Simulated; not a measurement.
Consider TiAl (space group P4/mmm, No. 123; a = 2.7662 Å, c = 4.0021 Å; relaxed with 0.1 eV smearing). Axes: x, y, z lie along a, b, c of the conventional cell.

The values are results of Kohn–Sham DFT with the LDA functional, run with PAW and 420 eV plane waves, no spin-orbit coupling, not measurements.

For the base:

* **Pressure**: 0.0 GPa
* **Shortest interatomic distance**: 2.766 Å

Now apply this change: uniaxial strain ε_xx = +1.00 %, all other strain components held at zero; the atoms relax in the strained cell.

Task: How does this affect the pressure?

Result: The pressure (mean of the normal stresses, compression positive) goes from zero to -1.2 GPa.

Task: How does this affect the energy relative to the base?

Result: The energy rises by 1.0 meV/atom.

No phonon test of stability was made. All final runs are without spin polarisation.
